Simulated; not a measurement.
```
CELL_PARAMETERS angstrom
     17.00000     0.00000     0.00000
      0.00000    16.00000     0.00000
      0.00000     0.00000     3.88170
ATOMIC_POSITIONS crystal
  Re 0.34018 0.51456 0.00000
  Re 0.43198 0.34567 0.00000
  Re 0.41021 0.44493 0.50000
  Re 0.40821 0.63974 0.00000
  Re 0.50000 0.50001 0.00000
  Re 0.50000 0.61019 0.50000
  Re 0.56802 0.34567 0.00000
  Re 0.58979 0.44493 0.50000
  Re 0.59179 0.63974 0.00000
  Re 0.65982 0.51456 0.00000
```

Computed with PBE (plane waves to 420 eV, PAW). Mesh 1×1×14. No spin polarisation, so a magnetic state wasn't tested. Periodic along z alone, with about 11 Å of vacuum beside it. A model structure. Only distortions within the start's symmetry and period were free. Values not marked SOC lack spin–orbit coupling. Buckling under compression is shut out by symmetry and the short period.

Say what this body is, and give its properties.

Bare Re wire along [0001], 10 atoms a period. An idealised model, cut from the bulk lattice.
| Property | Result |
|---|---|
| largest distance between nuclei across the axis | 5.43 Å |
| energy over the bulk Re | +2116 meV/atom |
| PBE gap | none (under 0.01 eV) |
| work function (PBE) | 4.06 eV |
| axial stiffness dF/dε | 88 nN |
